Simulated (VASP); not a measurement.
## KF: transverse stress against strain

KF (rock salt, Fm-3m, 18.732 Å³/atom and stress up to 0.06 GPa in the relaxed cell, cube axes along x, y and z) under an equal strain ε along x and y, with z held. PBEsol in VASP (plane waves, PAW), 600 eV, 10×10×10 Γ-centred mesh, Gaussian smearing 0.05 eV; ions are relaxed, or left where forces stay under 0.02 eV/Å, within the symmetry of each cell. Stress is positive for a compressed cell.

Here s stands for strain and y for stress zz.

| strain (%) | stress zz (GPa) |
|---|---|
| -1.50 | 0.40 |
| -1.00 | 0.24 |
| -0.50 | 0.09 |
| 0.00 | -0.06 |
| 0.50 | -0.20 |
| 1.00 | -0.35 |
| 1.50 | -0.48 |
| 3.00 | ? |

The 7 complete rows are fitted with a straight line, y against s. Means: s 0, y -0.051. About the means, the sum of products is -2.0550 and the sum of squares of s is 7.0000; the slope is their ratio. Least squares gives y = -0.051 - 0.2936·s. Residuals (row less fit): 0.011, -0.003, -0.006, -0.009, -0.002, -0.005, 0.011; standard error 0.009 (degrees of freedom: 5). The slope gives the elastic constant 2C12 = 29.4 ± 0.3 GPa (± standard error of the fit, which holds the terms cut off).

Question: Predict the withheld y at s = 3.00 from the fit, and compare with the calculation.

Answer: y = -0.051 - 0.2936 × 3.0 = -0.932 GPa. The calculation gives -0.88 GPa, 0.052 GPa above the prediction (4.1 % of the range of y in the table). The row lies outside the fitted rows, so this is an extrapolation. From the scatter of the fitted rows alone, a prediction at this place has a standard error of 0.014 GPa, so the miss is 3.7 times that.

A polynomial of degree 2 through the 12 other runs of the series gives -0.88 there, so most of the miss is curvature that the fit leaves out. Rows are the converged runs of the series near zero and its far end, less any whose ions stayed unrelaxed beside relaxed ones; series whose fitted rows scatter by over a few per cent of the range, as at a crossing or softening among them, aren't shown in this form. Most that stay on the fit to the last digits aren't either.
